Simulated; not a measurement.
Bare Fe wire along [100], 9 atoms a period

The numbers are results of PBE (plane waves to 420 eV, PAW), not measurements. Mesh 1×1×22. Collinear spin, started with parallel moments, and moments remain. Periodic along z alone, with about 11 Å of vacuum beside it. An idealised model, cut from the bulk lattice. Only distortions within the start's symmetry and period were free. No Hubbard term is applied. Fermi–Dirac width 0.05 eV. Buckling under compression is shut out by symmetry and the short period.

| Property | Value |
|---|---|
| period along the axis (9 atoms) | 2.655 Å |
| largest distance between nuclei across the axis | 5.74 Å |
| energy over the bulk Fe | +1054 meV/atom |
| net spin moment | 25.38 μB a period |
| PBE gap | none (under 0.01 eV) |
| work function (PBE) | 4.19 eV |
| axial stiffness dF/dε | 81 nN |

```xyz
9
Lattice="17.0000 0.0000 0.0000 0.0000 17.0000 0.0000 0.0000 0.0000 2.6553" Properties=species:S:1:pos:R:3 pbc="T T T"
Fe     5.6288     8.5000     0.0000
Fe     7.0492     7.0492     1.3276
Fe     7.0492     9.9508     1.3276
Fe     8.5000     5.6288     0.0000
Fe     8.5000     8.5000     0.0000
Fe     8.5000    11.3712     0.0000
Fe     9.9508     7.0492     1.3276
Fe     9.9508     9.9508     1.3276
Fe    11.3712     8.5000     0.0000
```
